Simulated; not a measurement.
A structure of (SrTiO3)4/(KNbO3)4 cubic perovskite (001) superlattice on KNbO3 (KNbO3 held in this type, which need not be the stable form; untilted, as the cell's symmetry holds it, where a distortion can lie lower) off equilibrium:

```xyz
40
Lattice="4.0264 0.0000 0.0000 0.0000 4.0264 0.0000 0.0000 0.0000 31.4022" Properties=species:S:1:pos:R:3 pbc="T T T"
Sr     0.0000     0.0000     0.0000
O      2.0132     2.0132     0.0000
Ti     2.0132     2.0132     1.9121
O      2.0132     0.0000     1.9121
O      0.0000     2.0132     1.9121
Sr     0.0000     0.0000     3.8241
O      2.0132     2.0132     3.8241
Ti     2.0132     2.0132     5.7362
O      2.0132     0.0000     5.7362
O      0.0000     2.0132     5.7362
Sr     0.0000     0.0000     7.6482
O      2.0132     2.0132     7.6482
Ti     2.0132     2.0132     9.5603
O      2.0132     0.0000     9.5603
O      0.0000     2.0132     9.5603
Sr     0.0000     0.0000    11.4724
O      2.0132     2.0132    11.4724
Ti     2.0132     2.0132    13.3844
O      2.0132     0.0000    13.3844
O      0.0000     2.0132    13.3844
K      0.0000     0.0000    15.3470
O      2.0132     2.0132    15.3470
Nb     2.0132     2.0132    17.3603
O      2.0132     0.0000    17.3603
O      0.0000     2.0132    17.3603
K      0.0000     0.0000    19.3735
O      2.0132     2.0132    19.3735
Nb     2.0132     2.0132    21.3867
O      2.0132     0.0000    21.3867
O      0.0000     2.0132    21.3867
K      0.0000     0.0000    23.3999
O      2.0132     2.0132    23.3999
Nb     2.0132     2.0132    25.4131
O      2.0132     0.0000    25.4131
O      0.0000     2.0132    25.4131
K      0.0000     0.0000    27.4263
O      2.0132     2.0132    27.4263
Nb     2.0132     2.0132    29.4396
O      2.0132     0.0000    29.4396
O      0.0000     2.0132    29.4396
```

All values below come from PBE (plane waves to 420 eV, PAW). No spin–orbit coupling; the runs are not spin-polarised. Its k-point mesh 9×9×1, Fermi–Dirac width 0.05 eV.

Question: What forces act on the atoms (eV/Å, in the order given), and what is the pressure?

Answer: 
```tsv
atom	Fx	Fy	Fz
Sr1	0.000	0.000	0.413
O2	0.000	0.000	-0.766
Ti3	0.000	0.000	1.788
O4	0.000	0.000	-0.464
O5	0.000	0.000	-0.464
Sr6	0.000	0.000	0.462
O7	0.000	0.000	-1.123
Ti8	0.000	0.000	1.355
O9	0.000	0.000	-0.353
O10	0.000	0.000	-0.353
Sr11	0.000	0.000	0.444
O12	0.000	0.000	-1.081
Ti13	0.000	0.000	1.336
O14	0.000	0.000	-0.357
O15	0.000	0.000	-0.357
Sr16	0.000	0.000	0.641
O17	0.000	0.000	-0.976
Ti18	0.000	0.000	1.773
O19	0.000	0.000	-0.755
O20	0.000	0.000	-0.755
K21	0.000	0.000	-0.113
O22	0.000	0.000	1.114
Nb23	0.000	0.000	-1.797
O24	0.000	0.000	0.295
O25	0.000	0.000	0.295
K26	0.000	0.000	-0.176
O27	0.000	0.000	1.176
Nb28	0.000	0.000	-1.497
O29	0.000	0.000	0.268
O30	0.000	0.000	0.268
K31	0.000	0.000	-0.187
O32	0.000	0.000	1.138
Nb33	0.000	0.000	-1.582
O34	0.000	0.000	0.300
O35	0.000	0.000	0.300
K36	0.000	0.000	-0.329
O37	0.000	0.000	1.113
Nb38	0.000	0.000	-2.581
O39	0.000	0.000	0.794
O40	0.000	0.000	0.794
```

Pressure: -0.54 GPa.
